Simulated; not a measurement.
Start of a relaxation of AlN 21R (hcchhhc) (a stacking that need not occur in nature):

```yaml
crystal:
  lattice:
    - [3.11347, 0.00000, 0.00000]
    - [-1.55674, 2.69635, 0.00000]
    - [0.00000, 0.00000, 53.38491]
  atoms:
    - { symbol: Al, position: [0.00000, 0.00000, 0.00000] }
    - { symbol: N, position: [0.00000, 0.00000, 0.03571] }
    - { symbol: Al, position: [0.66667, 0.33333, 0.04762] }
    - { symbol: N, position: [0.66667, 0.33333, 0.08333] }
    - { symbol: Al, position: [0.33333, 0.66667, 0.09524] }
    - { symbol: N, position: [0.33333, 0.66667, 0.13095] }
    - { symbol: Al, position: [0.00000, 0.00000, 0.14286] }
    - { symbol: N, position: [0.00000, 0.00000, 0.17857] }
    - { symbol: Al, position: [0.33333, 0.66667, 0.19048] }
    - { symbol: N, position: [0.33333, 0.66667, 0.22619] }
    - { symbol: Al, position: [0.00000, 0.00000, 0.23810] }
    - { symbol: N, position: [0.00000, 0.00000, 0.27381] }
    - { symbol: Al, position: [0.33333, 0.66667, 0.28571] }
    - { symbol: N, position: [0.33333, 0.66667, 0.32143] }
    - { symbol: Al, position: [0.66667, 0.33333, 0.33333] }
    - { symbol: N, position: [0.66667, 0.33333, 0.36905] }
    - { symbol: Al, position: [0.33333, 0.66667, 0.38095] }
    - { symbol: N, position: [0.33333, 0.66667, 0.41667] }
    - { symbol: Al, position: [0.00000, 0.00000, 0.42857] }
    - { symbol: N, position: [0.00000, 0.00000, 0.46429] }
    - { symbol: Al, position: [0.66667, 0.33333, 0.47619] }
    - { symbol: N, position: [0.66667, 0.33333, 0.51190] }
    - { symbol: Al, position: [0.00000, 0.00000, 0.52381] }
    - { symbol: N, position: [0.00000, 0.00000, 0.55952] }
    - { symbol: Al, position: [0.66667, 0.33333, 0.57143] }
    - { symbol: N, position: [0.66667, 0.33333, 0.60714] }
    - { symbol: Al, position: [0.00000, 0.00000, 0.61905] }
    - { symbol: N, position: [0.00000, 0.00000, 0.65476] }
    - { symbol: Al, position: [0.33333, 0.66667, 0.66667] }
    - { symbol: N, position: [0.33333, 0.66667, 0.70238] }
    - { symbol: Al, position: [0.00000, 0.00000, 0.71429] }
    - { symbol: N, position: [0.00000, 0.00000, 0.75000] }
    - { symbol: Al, position: [0.66667, 0.33333, 0.76190] }
    - { symbol: N, position: [0.66667, 0.33333, 0.79762] }
    - { symbol: Al, position: [0.33333, 0.66667, 0.80952] }
    - { symbol: N, position: [0.33333, 0.66667, 0.84524] }
    - { symbol: Al, position: [0.66667, 0.33333, 0.85714] }
    - { symbol: N, position: [0.66667, 0.33333, 0.89286] }
    - { symbol: Al, position: [0.33333, 0.66667, 0.90476] }
    - { symbol: N, position: [0.33333, 0.66667, 0.94048] }
    - { symbol: Al, position: [0.66667, 0.33333, 0.95238] }
    - { symbol: N, position: [0.66667, 0.33333, 0.98810] }
```

The numbers are results of PBE (plane waves to 420 eV, PAW), not measurements. No spin–orbit coupling. Its k-point mesh 9×9×1, Fermi–Dirac width 0.01 eV.

Held fixed: nothing of the cell; free forces relaxed under 0.01 eV/Å.

Problem. What does it relax into, and how much energy is released?

Solution. The energy falls by 0.045 eV, and the end has space group R3m, which the start had and the run cannot lower.

```yaml
crystal:
  lattice:
    - [3.12195, 0.00000, 0.00000]
    - [-1.56098, 2.70369, 0.00000]
    - [0.00000, 0.00000, 53.03855]
  atoms:
    - { symbol: Al, position: [0.00000, 0.00000, 0.99985] }
    - { symbol: N, position: [0.00000, 0.00000, 0.03578] }
    - { symbol: Al, position: [0.66667, 0.33333, 0.04729] }
    - { symbol: N, position: [0.66667, 0.33333, 0.08344] }
    - { symbol: Al, position: [0.33333, 0.66667, 0.09515] }
    - { symbol: N, position: [0.33333, 0.66667, 0.13129] }
    - { symbol: Al, position: [0.00000, 0.00000, 0.14299] }
    - { symbol: N, position: [0.00000, 0.00000, 0.17892] }
    - { symbol: Al, position: [0.33333, 0.66667, 0.19042] }
    - { symbol: N, position: [0.33333, 0.66667, 0.22636] }
    - { symbol: Al, position: [0.00000, 0.00000, 0.23788] }
    - { symbol: N, position: [0.00000, 0.00000, 0.27382] }
    - { symbol: Al, position: [0.33333, 0.66667, 0.28533] }
    - { symbol: N, position: [0.33333, 0.66667, 0.32148] }
    - { symbol: Al, position: [0.66667, 0.33333, 0.33318] }
    - { symbol: N, position: [0.66667, 0.33333, 0.36912] }
    - { symbol: Al, position: [0.33333, 0.66667, 0.38062] }
    - { symbol: N, position: [0.33333, 0.66667, 0.41677] }
    - { symbol: Al, position: [0.00000, 0.00000, 0.42848] }
    - { symbol: N, position: [0.00000, 0.00000, 0.46463] }
    - { symbol: Al, position: [0.66667, 0.33333, 0.47632] }
    - { symbol: N, position: [0.66667, 0.33333, 0.51226] }
    - { symbol: Al, position: [0.00000, 0.00000, 0.52376] }
    - { symbol: N, position: [0.00000, 0.00000, 0.55970] }
    - { symbol: Al, position: [0.66667, 0.33333, 0.57121] }
    - { symbol: N, position: [0.66667, 0.33333, 0.60715] }
    - { symbol: Al, position: [0.00000, 0.00000, 0.61866] }
    - { symbol: N, position: [0.00000, 0.00000, 0.65481] }
    - { symbol: Al, position: [0.33333, 0.66667, 0.66652] }
    - { symbol: N, position: [0.33333, 0.66667, 0.70245] }
    - { symbol: Al, position: [0.00000, 0.00000, 0.71395] }
    - { symbol: N, position: [0.00000, 0.00000, 0.75011] }
    - { symbol: Al, position: [0.66667, 0.33333, 0.76182] }
    - { symbol: N, position: [0.66667, 0.33333, 0.79796] }
    - { symbol: Al, position: [0.33333, 0.66667, 0.80966] }
    - { symbol: N, position: [0.33333, 0.66667, 0.84559] }
    - { symbol: Al, position: [0.66667, 0.33333, 0.85709] }
    - { symbol: N, position: [0.66667, 0.33333, 0.89303] }
    - { symbol: Al, position: [0.33333, 0.66667, 0.90454] }
    - { symbol: N, position: [0.33333, 0.66667, 0.94048] }
    - { symbol: Al, position: [0.66667, 0.33333, 0.95199] }
    - { symbol: N, position: [0.66667, 0.33333, 0.98814] }
```
